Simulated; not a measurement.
# By hand: formation energy of ScAl3N4 (P3m1) from the elements

Subject: the formation energy of ScAl3N4 (P3m1) from the elements. Reaction: Sc (hcp) + 3 Al (fcc) + 2 N2 (gas) → ScAl3N4 (P3m1). A negative value means that the right-hand side lies lower. The value is per atom of the solid.

ScAl3N4 (P3m1), 8 atoms in the cell; this is a structure built by hand that this text hasn't matched to a measured one. Conventional cell: a = 3.2176 Å, b = 3.2176 Å, c = 10.3340 Å, α = 90.00°, β = 90.00°, γ = 120.00°.

Method: PAW, neutral cells at 0 K with nuclei at rest, on structures from PBE. The program runs with its PAW set soft_1. Other levels take these structures. The lattices are those relaxed with PBE, so at other levels the solids can be strained, which adds to the spread. A dispersion term (D3(BJ), or D4 for r2SCAN) was computed beside these levels and is taken off wherever the name lacks it.

Total energies of the cells in eV, at zero smearing width. They compare only within one column; the weights balance every element.

| cell | atoms | weight | r2SCAN | PBE+D3(BJ) |
|---|---|---|---|---|
| ScAl3N4 (P3m1) | 8 | +2 | -5313.96659 | -5297.48032 |
| Sc (hcp) | 2 | −1 | -4281.12413 | -4272.39864 |
| Al (fcc) | 1 | −6 | -540.40807 | -537.84094 |
| N2 (gas) | 2 | −4 | -769.62317 | -768.04477 |

r2SCAN: 2 × (-5313.96659) − (-4281.12413) − 6 × (-540.40807) − 4 × (-769.62317) = -25.868 eV; dividing by 16 atoms gives -1.62 eV/atom.

PBE+D3(BJ): 2 × (-5297.48032) − (-4272.39864) − 6 × (-537.84094) − 4 × (-768.04477) = -23.337 eV; dividing by 16 atoms gives -1.46 eV/atom.

What follows from the r2SCAN value: A formula unit of ScAl3N4 has 8 atoms, so it forms with -1.6167 × 8 = -12.934 eV, or -1247.9 kJ/mol at 96.485 kJ/mol per eV.
